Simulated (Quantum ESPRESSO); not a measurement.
Quantum ESPRESSO run on KCoF3 (Pm-3m, 5 atoms in the cell): self-consistent single point

Method: LDA (PZ), GBRV 1.5 ultrasoft (LDA) pseudopotentials (plane waves; Quantum ESPRESSO).

Input:

```fortran
&control
    calculation = 'scf'
    prefix = 'kcof3'
    outdir = './tmp'
    pseudo_dir = './'
    tprnfor = .true.
    tstress = .true.
/
&system
    ibrav = 0
    nat = 5
    ntyp = 3
    ecutwfc = 50
    ecutrho = 400
    occupations = 'smearing'
    smearing = 'gaussian'
    degauss = 0.0036749
    nspin = 2
    starting_magnetization(2) = 0.176
/
&electrons
    conv_thr = 1.0d-9
    mixing_beta = 0.3
/
ATOMIC_SPECIES
K     39.0983  k_lda_v1.4.uspp.F.UPF
Co    58.9332  co_lda_v1.2.uspp.F.UPF
F     18.9984  f_lda_v1.4.uspp.F.UPF
ATOMIC_POSITIONS angstrom
K     0.000000000    0.000000000    0.000000000
Co    2.064940500    2.064940500    2.064940500
F     2.064940500    2.064940500    0.000000000
F     0.000000000    2.064940500    2.064940500
F     2.064940500    0.000000000    2.064940500
K_POINTS automatic
8 8 8  0 0 0
CELL_PARAMETERS angstrom
   4.129881000     0.000000000     0.000000000
   0.000000000     4.129881000     0.000000000
   0.000000000     0.000000000     4.129881000
```

Output (repeated stretches shortened):

```
     Message from routine setup:
     using ibrav=0 with symmetry is DISCOURAGED, use correct ibrav instead
     G-vector sticks info
     --------------------
     sticks:   dense  smooth     PW     G-vecs:    dense   smooth      PW
     Sum        1941     973    293                64229    22743    3791

     bravais-lattice index     =            0
     lattice parameter (alat)  =       7.8043  a.u.
     unit-cell volume          =     475.3453 (a.u.)^3
     number of atoms/cell      =            5
     number of atomic types    =            3
     number of electrons       =        47.00
     number of Kohn-Sham states=           29
     kinetic-energy cutoff     =      50.0000  Ry
     charge density cutoff     =     400.0000  Ry
     scf convergence threshold =      1.0E-09
     mixing beta               =       0.3000
     number of iterations used =            8  plain     mixing
     Exchange-correlation=  SLA  PZ   NOGX NOGC
                           (   1   1   0   0   0   0   0)

     crystal axes: (cart. coord. in units of alat)
               a(1) = (   1.000000   0.000000   0.000000 )
               a(2) = (   0.000000   1.000000   0.000000 )
               a(3) = (   0.000000   0.000000   1.000000 )

     reciprocal axes: (cart. coord. in units 2 pi/alat)
               b(1) = (  1.000000  0.000000  0.000000 )
               b(2) = (  0.000000  1.000000  0.000000 )
               b(3) = (  0.000000  0.000000  1.000000 )

     ./k_lda_v1.4.uspp.F.UPF
     Pseudo is Ultrasoft + core correction, Zval =  9.0
     Using radial grid of  841 points,  6 beta functions with:
     Q(r) pseudized with  6 coefficients,  rinner =    1.500   1.500   1.500
                                                       1.500   1.500

     ./co_lda_v1.2.uspp.F.UPF
     Pseudo is Ultrasoft + core correction, Zval = 17.0
     Using radial grid of  863 points,  6 beta functions with:
     Q(r) pseudized with  8 coefficients,  rinner =    1.200   1.200   1.200
                                                       1.200   1.200

     ./f_lda_v1.4.uspp.F.UPF
     Pseudo is Ultrasoft, Zval =  7.0
     Using radial grid of  799 points,  4 beta functions with:
     Q(r) pseudized with  8 coefficients,  rinner =    0.950   0.950   0.950

     atomic species   valence    mass     pseudopotential
     K                 9.00    39.09830     K ( 1.00)
     Co               17.00    58.93320     Co( 1.00)
     F                 7.00    18.99840     F ( 1.00)

     Starting magnetic structure
     atomic species   magnetization
     K               0.000
     Co              0.176
     F               0.000

     48 Sym. Ops., with inversion, found

   Cartesian axes

     site n.     atom                  positions (alat units)
         1        K      tau(   1) = (   0.0000000   0.0000000   0.0000000  )
         2        Co     tau(   2) = (   0.5000000   0.5000000   0.5000000  )
         3        F      tau(   3) = (   0.5000000   0.5000000   0.0000000  )
         4        F      tau(   4) = (   0.0000000   0.5000000   0.5000000  )
         5        F      tau(   5) = (   0.5000000   0.0000000   0.5000000  )

     number of k points=    35  Gaussian smearing, width (Ry)=  0.0037
                       cart. coord. in units 2pi/alat
        k(    1) = (   0.0000000   0.0000000   0.0000000), wk =   0.0019531
        k(    2) = (   0.0000000   0.0000000   0.1250000), wk =   0.0117188
        k(    3) = (   0.0000000   0.0000000   0.2500000), wk =   0.0117188
   [... 32 lines left out ...]

     Dense  grid:    64229 G-vectors     FFT dimensions: (  50,  50,  50)

     Smooth grid:    22743 G-vectors     FFT dimensions: (  36,  36,  36)

     Initial potential from superposition of free atoms

     starting charge      45.4972, renormalised to      47.0000

     Self-consistent Calculation

     iteration #  1     ecut=    50.00 Ry     beta= 0.30
     Davidson diagonalization with overlap
     ethr =  1.00E-02,  avg # of iterations =  6.0

     total energy              =    -500.12681648 Ry
     estimated scf accuracy    <       3.53877092 Ry

     total magnetization       =     3.93 Bohr mag/cell
     absolute magnetization    =     3.93 Bohr mag/cell

     iteration #  2     ecut=    50.00 Ry     beta= 0.30
     Davidson diagonalization with overlap
     ethr =  7.53E-03,  avg # of iterations =  2.5

     total energy              =    -500.93919465 Ry
     estimated scf accuracy    <       2.00199727 Ry

     total magnetization       =     2.22 Bohr mag/cell
     absolute magnetization    =     2.23 Bohr mag/cell

     iteration #  3     ecut=    50.00 Ry     beta= 0.30
     Davidson diagonalization with overlap
     ethr =  4.26E-03,  avg # of iterations =  1.9

     total energy              =    -501.26464414 Ry
     estimated scf accuracy    <       0.04829863 Ry

     total magnetization       =     3.00 Bohr mag/cell
     absolute magnetization    =     3.01 Bohr mag/cell

   [... 8 blocks of this kind left out ...]

     iteration # 12     ecut=    50.00 Ry     beta= 0.30
     Davidson diagonalization with overlap
     ethr =  1.06E-09,  avg # of iterations =  2.0

     total energy              =    -501.26781336 Ry
     estimated scf accuracy    <       0.00000002 Ry

     total magnetization       =     3.00 Bohr mag/cell
     absolute magnetization    =     3.03 Bohr mag/cell

     iteration # 13     ecut=    50.00 Ry     beta= 0.30
     Davidson diagonalization with overlap
     ethr =  3.91E-11,  avg # of iterations =  4.0

     Magnetic moment per site  (integrated on atomic sphere of radius R)
     atom   1 (R=0.292)  charge=  7.6699  magn= -0.0014
     atom   2 (R=0.206)  charge= 14.4280  magn=  2.5771
     atom   3 (R=0.206)  charge=  6.5801  magn=  0.0953
     atom   4 (R=0.206)  charge=  6.5801  magn=  0.0953
     atom   5 (R=0.206)  charge=  6.5801  magn=  0.0953

     End of self-consistent calculation

 ------ SPIN UP ------------

          k = 0.0000 0.0000 0.0000 (  2897 PWs)   bands (ev):

   -90.2213 -53.8748 -53.8748 -53.8748 -22.8772 -17.3183 -16.7944 -16.7944
    -6.5573  -6.5573  -6.5573  -0.1474  -0.1474  -0.1474   1.7025   1.7025
     1.7025   1.8630   1.8630   1.8630   3.1865   3.1865   3.1865   3.3055
     3.3055   8.1361  12.2317  12.2317  13.8760

          k = 0.0000 0.0000 0.1250 (  2857 PWs)   bands (ev):

   -90.2213 -53.8749 -53.8748 -53.8748 -22.8746 -17.3014 -16.8061 -16.7935
    -6.5584  -6.5517  -6.5517  -0.2864  -0.1329  -0.1329   1.6108   1.6108
     1.6381   1.6728   1.8179   1.8179   3.1882   3.3059   3.3069   3.3069
     3.5661   8.4116  12.3544  12.3569  13.9358

   [... 33 blocks of this kind left out ...]

 ------ SPIN DOWN ----------

          k = 0.0000 0.0000 0.0000 (  2897 PWs)   bands (ev):

   -86.8396 -50.6416 -50.6416 -50.6416 -22.8778 -17.1327 -16.6019 -16.6019
    -6.5575  -6.5575  -6.5575   0.0995   0.0995   0.0995   1.8480   1.8480
     1.8480   2.0434   2.0434   2.0434   5.5931   5.5931   5.5931   6.4083
     6.4083   8.4073  12.2429  12.2429  14.3569

          k = 0.0000 0.0000 0.1250 (  2857 PWs)   bands (ev):

   -86.8396 -50.6417 -50.6416 -50.6416 -22.8753 -17.1158 -16.6142 -16.6009
    -6.5585  -6.5519  -6.5519   0.0291   0.1159   0.1159   1.7964   1.7964
     1.8173   1.8642   2.0084   2.0084   5.5966   5.6699   5.6699   6.4094
     6.5582   8.6857  12.3661  12.3744  14.3961

   [... 33 blocks of this kind left out ...]

     the Fermi energy is     6.1312 ev

!    total energy              =    -501.26781336 Ry
     estimated scf accuracy    <          6.7E-10 Ry
     smearing contrib. (-TS)   =      -0.00056824 Ry
     internal energy E=F+TS    =    -501.26724512 Ry

     The total energy is F=E-TS. E is the sum of the following terms:
     one-electron contribution =    -349.66148990 Ry
     hartree contribution      =     195.26882817 Ry
     xc contribution           =     -68.53916739 Ry
     ewald contribution        =    -278.33541600 Ry

     total magnetization       =     3.00 Bohr mag/cell
     absolute magnetization    =     3.03 Bohr mag/cell

     convergence has been achieved in  13 iterations

     Forces acting on atoms (cartesian axes, Ry/au):

     atom    1 type  1   force =     0.00000000    0.00000000    0.00000000
   [... zero for the other atoms too ...]

     Total force =     0.000000     Total SCF correction =     0.000000

          total   stress  (Ry/bohr**3)                   (kbar)     P=      -98.89
  -0.00067221   0.00000000   0.00000000          -98.89        0.00        0.00
   0.00000000  -0.00067221   0.00000000            0.00      -98.89        0.00
   0.00000000   0.00000000  -0.00067221            0.00        0.00      -98.89

   JOB DONE.
```

The run converged in 13 iterations.

The starting cell comes from a database of computed structures (which also holds hypothetical and non-ambient phases and stackings), without a prior relaxation at this level. Its lattice was rescaled by a random factor within 2.5 % of one. With one magnetic atom in the cell only a parallel order is possible. With a pressure of about -10 GPa the cell is away from its equilibrium volume at this level.

Cost on one core of a shared machine: roughly 3 min.
